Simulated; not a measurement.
Given:

```xyz
2
Lattice="3.2488 -0.0320 0.0052 -1.6521 2.8290 0.0055 0.0083 0.0150 5.1005" Properties=species:S:1:pos:R:3 pbc="T T T"
Zr     0.0112     1.8861     3.8309
Zr     1.5938     0.9259     1.2803
```

No spin polarisation.

Calculations: PBE/PAW, without spin-orbit coupling, earlier PAW set. Γ-centred 21×21×11 mesh, Fermi–Dirac width 0.1 eV.

**Question.** What is the computed band gap?

**Answer.** Zero.

**Question.** What is the computed stress (xx, yy, zz, yz, xz, xy; compression positive)?

**Answer.** (-0.1, -0.1, 1.8, -0.2, -0.1, 0.5) GPa.

**Question.** Estimate the space group.

**Answer.** P-1 (No. 2).

The cells carry an imposed strain or load. Whether these cells are dynamically stable was not tested. All final runs are without spin polarisation. The cell was made from Zr in the hcp (Mg type) structure (space group P6_3/mmc, No. 194) by this change: strain tensor (xx, yy, zz, yz, xz, xy) = (+0.56, +0.54, −1.52, +0.29, +0.16, −0.99) %.
